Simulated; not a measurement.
# α-phase Li3N: smallest direct gap on the k points sampled by level of theory

No measured value is used here.

```csv
level (code),value (eV)
LDA,1.36
BLYP,1.56
PBE,…
PBEsol,1.23
RPBE,1.24
r²SCAN,1.65
G0W0@HSE06,…
```

Fill in the missing entries.


- PBE, value (eV): 1.26
- G0W0@HSE06, value (eV): 2.83 ± 0.005

Computed values are for a static lattice.  A ± on a computed value is a rough bar: the spread of its extrapolation, a floor set from checks against published values, or a statistical error. G0W0@HSE06: GW on a hybrid start was not checked against another program. Values are at the measured cell. Cutoffs differ between the levels. The program's density-functional and Hartree–Fock values are scalar-relativistic unless marked +SOC, with PAW data made under PBE.
